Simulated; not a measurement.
ZnGeP2: pressure series

Take ZnGeP$_{2}$ in the chalcopyrite structure (space group I-42d, No. 122; a = 5.374 Å, c = 10.625 Å) as the base.

Cell and atoms are relaxed at each pressure.

Computed with an electronic-structure code, LDA, PAW, cutoff 420 eV, scalar-relativistic without spin-orbit coupling.

Candidates:
(a) pressure 30 GPa
(b) pressure 2.1 GPa
(c) pressure 15 GPa
(d) pressure −2 GPa
(e) pressure 4.5 GPa

Base values:

| Quantity | Result |
|---|---|
| Band gap | 1.00 eV |

### Question
Order them by band gap, highest first.

### Answer
(d) pressure −2 GPa (1.04 eV), (b) pressure 2.1 GPa (0.97 eV), (e) pressure 4.5 GPa (0.93 eV), (c) pressure 15 GPa (0.78 eV), (a) pressure 30 GPa (0.59 eV)

Load acts through the strain it causes; cell and atoms are relaxed under it. Whether these cells are dynamically stable was not tested. No other phases were tried under pressure.
